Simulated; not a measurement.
Si on the Hf site + O vacancy (Si_Hf+V_O) in monoclinic HfO2: one set of geometries, relaxed with PBE, evaluated (PAW, plane waves to 420 eV, 500 eV under r2SCAN) with PBE, r2SCAN.

Details: 96-site cell; 2×2×2 shifted k-points; start: the Hf site; O(1,3-fold) 2.05 Å away; charged states image-corrected; no spin–orbit coupling; energies good to tenths of an eV; relaxed from one start, so a lower configuration may exist; flagged in the runs: a host whose relaxation on this sampling wasn't shown to rest, a strain field that reaches the edge of the cell.

| quantity | PBE | r2SCAN |
|---|---|---|
| host gap (eV) | 4.04 | 4.54 |
| ε(+2/+1) above the VBM (eV), not thermodynamic with PBE or r2SCAN | 3.07 | 3.36 |
| ε(+1/0) above the VBM (eV), not thermodynamic with PBE or r2SCAN | 2.58 | 3.04 |
| largest moment on one atom at charge +1 (μB) | 0.07 | 0.07 |
| neutral formation energy against hcp Hf, O2 molecule in a box, silicon (eV) | 9.84 | 10.99 |

PBE narrows the gap by 0.50 eV against r2SCAN, the highest level run, and puts the levels 0.38 eV lower above the valence-band maximum on average.

The program is a first-principles code.
